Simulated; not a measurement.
# What biaxial strain −1.00 %, plane normal [111], relaxed out of plane does to KTaO3

Base system: KTaO3 in the cubic perovskite structure (space group Pm-3m, No. 221; a = 4.024 Å). Axes: x, y, z lie along the cube axes.

One thing is altered: biaxial strain −1.00 %, plane normal [111], relaxed out of plane (Cartesian); in-plane vectors clamped, the third vector and the atoms free.

Calculations: PBE, no SOC. Settings: 8×8×8 k-points, 0.05 eV Fermi–Dirac smearing.

| quantity | base | changed | shift |
|---|---|---|---|
| volume per atom | 13.04 Å³ | 12.88 Å³ | -0.16 Å³ |
| space group | Pm-3m (No. 221) | R-3m (No. 166) | – |
| shortest interatomic distance | 2.012 Å | 2.004 Å | -0.008 Å |
| energy relative to the base (free energy F) | 0 meV/atom | +2.9 meV/atom | +2.9 meV/atom |
| pressure (mean of the normal stresses, compression positive) | 0.01 GPa | 2.38 GPa | +2.37 GPa |
| band gap | 2.16 eV | 2.16 eV | 0.00 eV |
| gap character | – | indirect, T → Γ | – |
| smallest direct gap | 2.78 eV | 2.76 eV | -0.02 eV |
| out-of-plane strain | – | +0.79 % | – |
| ratio −ε⊥/ε∥ | – | 0.79 | – |

Final structure (turned so that z lies along the plane normal):

```yaml
crystal:
  lattice:
    - [5.63439, 0.00000, 0.00000]
    - [2.81720, 4.87953, 0.00000]
    - [2.81720, -1.62651, 2.34175]
  atoms:
    - { symbol: K, position: [0.00000, 0.00000, 0.00000] }
    - { symbol: Ta, position: [0.00000, 0.50000, 0.50000] }
    - { symbol: O, position: [0.50000, 0.00000, 0.00000] }
    - { symbol: O, position: [0.00000, 0.50000, 0.00000] }
    - { symbol: O, position: [0.50000, 0.50000, 0.00000] }
```

Cost of the whole job for the changed cell (relaxation, final SCF and bands): around 40 core-seconds (rough).

Spin-orbit coupling, missing from the scalar runs, can matter with Ta. Whether these cells are dynamically stable was not tested. Labels are those of the standard path for the cell's own space group.
